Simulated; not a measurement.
BaSi2 (model structure, started from the Al2Cu type, P4/mmm, No. 123, 3 atoms in the cell of edges a and c): properties by level of theory

```csv
level (code),lattice constant a (Å),c axis length (Å),formation enthalpy (eV/atom)
PBE,3.689,(withheld),(withheld)
PBEsol,(withheld),(withheld),-0.025
PBE-D3(BJ),3.619,(withheld),(withheld)
```

Problem. Fill in the missing entries.

Solution. 
- PBE, c axis length (Å): 5.656
- PBE, formation enthalpy (eV/atom): 0.055
- PBEsol, lattice constant a (Å): 3.623
- PBEsol, c axis length (Å): 5.602
- PBE-D3(BJ), c axis length (Å): 5.614
- PBE-D3(BJ), formation enthalpy (eV/atom): -0.004

The program's density-functional and Hartree–Fock values are scalar-relativistic unless marked +SOC, with PAW data made under PBE.

Static lattice: no zero-point or thermal effects.

A model structure was made by putting elements into a prototype or built by hand; it is no filed structure, need not be a known phase, and can be a saddle point held by its symmetry.
